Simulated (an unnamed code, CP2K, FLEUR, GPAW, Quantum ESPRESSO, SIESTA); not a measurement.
## SrC2 (R-3m, 3 atoms in the cell) computed with different codes at matched settings

Self-consistent single point.

```xyz
3
Lattice="2.5173 1.4534 2.3067 -2.5173 1.4534 2.3067 0.0000 -2.9068 2.3067" Properties=species:S:1:pos:R:3 pbc="T T T"
Sr     0.0000     0.0000     0.0000
C      0.0000     0.0000     4.0935
C      0.0000     0.0000     2.8264
```

All programs got the same cell, k-point mesh and kind of occupations (some realise fixed ones as a very narrow smearing) (in the unnamed code's words: kpoints.mp_grid.grid = 9 9 9; scf.occupations.method = fixed); potentials, basis and cutoffs are each program's usual ones.

```
code                                                                                                                                 model  pressure (GPa)  largest force (eV/Å)  gap on the mesh (eV)  k-points           cutoff
----------------  ------------------------------------------------------------------------------------------------------------------------  --------------  --------------------  --------------------  --------  ---------------
SIESTA            LDA PW92, numerical atomic orbitals TZP, PseudoDojo LDA standard norm-conserving potentials (rewritten from UPF to PSML)           -0.67                 1.513                 2.671       365      grid 400 Ry
FLEUR                                                         LDA (Perdew-Zunger), all-electron FLAPW (FLEUR), scalar-relativistic valence               –                 0.248                 1.624        85  Kmax 4.8 1/bohr
Quantum ESPRESSO                                                                       LDA (PZ), GBRV 1.5 ultrasoft (LDA) pseudopotentials           -5.71                 0.382                 1.649        85            40 Ry
GPAW                                                                         LDA (Perdew-Wang 92), GPAW PAW datasets LDA (gpaw-data 1.0.1)               –                 0.491                 1.669        85           950 eV
unnamed                                                                                                LDA (PW92), PAW files made with PBE           -5.94                 0.544                 1.648        85           420 eV
CP2K                                                  LDA (Pade form), GPW, DZVP-MOLOPT-SR-GTH basis, GTH-PADE potentials (GTH_POTENTIALS)           -6.33                 0.350                 1.243       365      grid 500 Ry
```

A dash marks a value that a program does not give, or that is left out as unsure.

Gaps are read on the mesh. Another mesh or the band path gives a smaller gap, so these values are not converged in the mesh.

The spread over the programs that give each value: pressure within 5.66 GPa; largest force within 1.265 eV/Å; gap on the mesh within 1.428 eV.

The starting cell comes from a database of computed structures (which also holds hypothetical and non-ambient phases and stackings), without a prior relaxation at this level. On the unnamed code's run: In the base run, with a pressure of about -6 GPa the cell is away from its equilibrium volume at this level.

**Question.** Why do the programs differ, and what cannot be compared?

**Answer.** Differences of this kind can come from the potentials, where these differ, and from what each basis and cutoff leave unconverged. The zero of total energies and Fermi levels follows the potentials and each program's conventions, so they are not compared here. SIESTA and CP2K use small atom-centred bases, whose incompleteness enters pressures, forces and empty levels differently from a plane-wave cutoff. SIESTA's automatic basis gives Sr no d functions, though its empty 4d levels matter for bonding and the conduction band. Its gap, pressure and forces (which even point the other way) are therefore artefacts of this basis, not a sign of what the program gives with a fuller one. FLEUR treats all electrons, but the usual bases taken here (sphere radii, linearisation, local orbitals, empty states) were not tested for convergence, so the values are no reference for the others. The unnamed code's pressure is given at a fixed set of plane waves, as the other plane-wave codes print theirs; with its correction for the finite basis it is -5.78 GPa. The pressure of GPAW is left out: its cutoff lies under the one at which its stress was checked. The same LDA comes in different parametrisations, which differ slightly. The programs reduce the same mesh by symmetry to different extents, which changes the work and not the result. In the pressure, SIESTA (by 5.16) lies more than 1 GPa from the median of the plane-wave programs. In the gap, SIESTA (by 1.023) and CP2K (by 0.405) lie more than 0.12 eV from the median of the plane-wave programs. In the force vectors, SIESTA (by 2.004), FLEUR (by 0.243), Quantum ESPRESSO (by 0.109) and CP2K (by 0.141) lie more than 0.08 eV/Å from the median of the plane-wave programs.

Left out of this page: ABINIT (failed or unconverged).

The unnamed code is a first-principles code.

Keys are those of the unnamed code.
